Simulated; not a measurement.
Base system: BN in the zinc blende structure (space group F-43m, No. 216; a = 3.6247 Å).

(Cell as relaxed with PBE.)

Levels (PAW): PBE (420 eV, without spin-orbit coupling); PBEsol (420 eV, no SOC).

Each level relaxes its own structure.

```json
[
 {"base": "volume per atom", "PBE": "5.95 Å³", "PBEsol": "5.86 Å³"},
 {"base": "lattice parameter a", "PBE": "3.625 Å", "PBEsol": "3.606 Å"},
 {"base": "band gap", "PBE": "4.46 eV", "PBEsol": "4.30 eV"}
]
```

The change: every B is replaced by Ga; the structure is relaxed again.

| quantity | PBE | PBEsol |
|---|---|---|
| band gap | 1.54 eV | 1.70 eV |
| volume per atom | 11.76 Å³ | 11.38 Å³ |
| shift of the gap caused by the change | -2.92 eV | -2.60 eV |
| electron mass | 0.14 mₑ (at Γ) | 0.15 mₑ (at Γ) |

PBE's band gap lies 0.16 eV below PBEsol's; PBE's volume per atom lies 0.387 Å³ above PBEsol's (3.4 %); PBE's shift of the gap caused by the change lies 0.327 eV below PBEsol's. Neither level is exact; PBEsol is the comparison here, not a measurement.

Effective masses come from finite differences of ±0.01 Å⁻¹. No phonon test of stability was made. This is not the structure that GaN has at room temperature and ambient pressure.
